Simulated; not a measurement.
Defect migration in epsilon TaN: interstitial H, neutral cell. The step: H moves alone to another site; the atom moves 2.08 Å along (0.23, 0.46, 0.00) of the unit cell; the moving atom starts with neighbours 4 N at 2.32, 2 N at 2.45; 2 Ta at 1.93, 2 Ta at 2.11 Å and ends with 4 N at 2.32, 2 N at 2.45; 2 Ta at 1.93, 2 Ta at 2.11 Å. DFT values are from the program (plane-wave PAW, 420 eV unless said) in a cell of 72 host sites, spin-restricted, static, with no finite-size correction. Sites that were not tried may lie lower. For the PBE band: the saddle point's order was not checked, and it lies on a symmetry element of the cell, where a band can be held.

| Level | Forward barrier (eV) | Cost of the band or of the saddle's single point |
|---|---|---|
| CHGNet universal potential (has no charge state), its own band | 0.37 | - |
| PBE, a 2×2×3 k-point mesh shifted by half a step along c, band relaxed | 0.81 | around 2.5 core-hours (rough) |
| PBE, a 4×4×4 k-point mesh shifted by half a step along c, same geometries | 0.82 | around 25 core-minutes (rough) |
| r2SCAN at 500 eV, a 2×2×3 k-point mesh shifted by half a step along c, same geometries | (withheld) | around 10 core-minutes (rough) |

Task: Fill in the missing entries.

Result: 
- r2SCAN at 500 eV, a 2×2×3 k-point mesh shifted by half a step along c, same geometries, Forward barrier (eV): 0.90

The program is a quantum-chemistry and plane-wave code.
